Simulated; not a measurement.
```xyz
56
Lattice="7.2681 0.0000 0.0000 0.0000 6.8289 0.0000 0.0000 0.0000 28.3455" Properties=species:S:1:pos:R:3 pbc="T T T"
Cd     0.0101     0.0139     0.0101
S      0.0100     2.6014    -0.0040
Cd     4.8353     3.4283     0.0101
S      4.8354     6.0158    -0.0040
Cd     3.6396     0.0173     2.1109
S      3.6349     2.5932     2.1179
Cd     1.2058     3.4317     2.1109
S      1.2105     6.0077     2.1179
Cd     0.0000     0.0217     4.2151
S      0.0006     2.5937     4.2135
Cd     4.8454     3.4362     4.2151
S      4.8448     6.0081     4.2135
Cd     3.6332     0.0217     6.3132
S      3.6346     2.5932     6.3132
Cd     1.2122     3.4362     6.3132
S      1.2108     6.0076     6.3132
Cd     0.0000     0.0217     8.4113
S      0.0006     2.5937     8.4129
Cd     4.8454     3.4362     8.4113
S      4.8448     6.0081     8.4129
Cd     3.6396     0.0173    10.5155
S      3.6349     2.5932    10.5085
Cd     1.2058     3.4317    10.5155
S      1.2105     6.0077    10.5085
Cd     0.0101     0.0139    12.6163
S      0.0100     2.6014    12.6304
Cd     4.8353     3.4283    12.6163
S      4.8354     6.0158    12.6304
Mg     3.6252     0.0023    14.6280
S      3.5525     2.5151    14.6573
Mg     1.2201     3.4167    14.6280
S      1.2928     5.9296    14.6573
Mg    -0.0075    -0.0046    16.5795
S     -0.0590     2.5292    16.5709
Mg     4.8529     3.4099    16.5795
S      4.9044     5.9436    16.5709
Mg     3.6301    -0.0090    18.5286
S      3.5787     2.5305    18.5317
Mg     1.2153     3.4055    18.5286
S      1.2666     5.9450    18.5317
Mg    -0.0043    -0.0083    20.4859
S     -0.0549     2.5313    20.4859
Mg     4.8497     3.4061    20.4859
S      4.9002     5.9457    20.4859
Mg     3.6301    -0.0090    22.4433
S      3.5787     2.5305    22.4402
Mg     1.2153     3.4055    22.4433
S      1.2666     5.9450    22.4402
Mg    -0.0075    -0.0046    24.3924
S     -0.0590     2.5292    24.4010
Mg     4.8529     3.4099    24.3924
S      4.9044     5.9436    24.4010
Mg     3.6252     0.0023    26.3439
S      3.5525     2.5151    26.3146
Mg     1.2201     3.4167    26.3439
S      1.2928     5.9296    26.3146
```

Values marked by level come from PBE (plane waves to 420 eV, PAW); HSE06 (plane waves to 420 eV, PAW). Geometries and values that name no level are of the first. No spin–orbit coupling; PBE gaps are too small against experiment. Its k-point mesh 4×4×1, Fermi–Dirac width 0.01 eV. HSE06 ran on meshes of its own (3×3×1, 3×3×5); its edges and gaps are taken over the mesh and over extra points off it, mostly where PBE has its edges.

Problem. This cell holds two materials in layers. Name them, and give its gap and band alignment.

Solution. A (11-20) superlattice of 7 layers of CdS and 7 of MgS (both in the wurtzite type), in-plane lattice that of CdS; the cell holds Cd14S28Mg14 (MgS held in this type, which need not be the stable form). Offsets are the edge of MgS less that of CdS.
The strain of bulk MgS held on this lattice, in plane and along the normal is +3.50 and +5.18 %, then -3.54 % and the PBE gap of the superlattice over the mesh and listed points off it is 1.54 eV. The HSE06 gap of the superlattice over the mesh and listed points off it is 2.53 eV and the valence offset, MgS less CdS (PBE) is -0.54 eV. The valence offset, MgS less CdS (HSE06 edges on the PBE line-up) is -0.61 eV.
